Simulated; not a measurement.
Given:

```
CELL_PARAMETERS angstrom
      4.01340     0.00000     0.00000
      0.00000     4.01340     0.00000
      2.00670     2.00670     2.83790
ATOMIC_POSITIONS crystal
  Al 0.00000 0.00000 0.00000
  As 0.25000 0.75000 0.50000
```

Space group of this cell: F-43m, zinc blende. The cell is taken as given.

Method: r2SCAN (plane waves, PAW).

The current runs along the normal of the first two printed vectors; no spin-orbit coupling. Scaled by the factor s: both lengths across the current (ions clamped). Meshes 10×10×10 and 8×8 across the current in all rows.

```tsv
s	mean pressure (GPa)	slowest mid-gap decay constant κ (1/Å)
0.98	3.4	?
1.00	0.1	0.145
1.02	-2.7	0.131
```

Take the slope of the slowest mid-gap decay constant κ against ln s from the two given rows, extrapolate to s = 0.98, and say what the run there gives.

Slope = (0.131 − 0.145) / ln 1.02 = -0.707 1/Å. The line gives 0.145 + (-0.707) × ln 0.98 = 0.159 1/Å. The run gives 0.158 1/Å, 0.001 1/Å under the line, 9 % of the predicted step.
